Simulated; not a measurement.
Relaxed 16-atom cells of (Si,Ge) in the diamond type, of low symmetry and near-random order, with the end members in the same type and cell. Here −b is the interaction parameter Ω of a regular solution. Left out are ordered and sheared cells and those that changed their type; one cell stands for each fraction.

All values below come from PBE (plane waves to 420 eV, PAW). Spin–orbit coupling is left out; PBE gaps are too small against experiment.

```
cell    fraction of Ge  mixing enthalpy (meV a mixed site)
------  --------------  ----------------------------------
Si                   0                                   0
GeSi3           0.2500                                  14
Ge3Si5          0.3750                            withheld
GeSi            0.5000                                  18
Ge5Si3          0.6250                                  19
Ge                   1                                   0
```

Q: Fit y = y0 + (y1 − y0) x − b x (1 − x), with y0 and y1 the end rows to the rows shown by least squares, with x the second column and y the third, and predict the withheld row.

A: The fit gives b = -76, with a root-mean-square miss of 0.7 on the rows shown. At x = 0.3750 it predicts 18; the run gives 18, a miss of 0.
